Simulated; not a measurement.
The parent structure is ZnSiP$_{2}$ in the chalcopyrite structure (space group I-42d, No. 122).

```xyz
8
Lattice="-2.7093 2.7093 5.2697 2.7093 -2.7093 5.2697 2.7093 2.7093 -5.2697" Properties=species:S:1:pos:R:3 pbc="T T T"
Zn     0.0000     2.7093     2.6349
Zn     0.0000     0.0000     0.0000
Si     2.7093     0.0000     2.6349
Si     0.0000     0.0000     5.2697
P      1.3547     1.4484    -1.3174
P      1.3547     1.2610     3.9523
P      3.9703     1.3547     1.3174
P     -1.2610     1.3547     6.5871
```

Cartesian axes are those of the cell as printed.

Computed with PBE, no spin-orbit coupling.

For the base:

| Item | Result |
|---|---|
| Electron mass | 1.5 mₑ along c, 0.26 mₑ across (at Γ) |
| Valence-band top at Γ | 0.00, -0.13, -0.13 eV |
| Hole mass | 0.16 mₑ along c, 0.40 mₑ across (at Γ) |

Now apply this change: the cell is stretched by 2.13 % along y with no lateral relaxation; the atoms relax in the strained cell.

Question: What does the calculation give for the electron mass, valence-band top at Γ, stress, energy relative to the base and hole mass after the change?

Answer: The electron mass goes from 1.5 mₑ along c, 0.26 mₑ across (at Γ) to 1.6 mₑ along z, 0.27 mₑ across (at Γ); the valence-band top at Γ (three highest levels, from the VBM) becomes 0.00, -0.11, -0.24 eV (base: 0.00, -0.13, -0.13 eV); the stress (xx, yy, zz, yz, xz, xy; compression positive) comes out as (-1.10, -2.79, -1.20, 0.00, 0.00, 0.00) GPa; the energy grows by 3.6 meV/atom; the hole mass goes from 0.16 mₑ along c, 0.40 mₑ across (at Γ) to 0.15 mₑ along z, 0.41 mₑ across (at Γ).

The levels and masses belong to the bands next to the band gap. Effective masses come from finite differences of ±0.01 Å⁻¹. Stability against distortions was not tested.
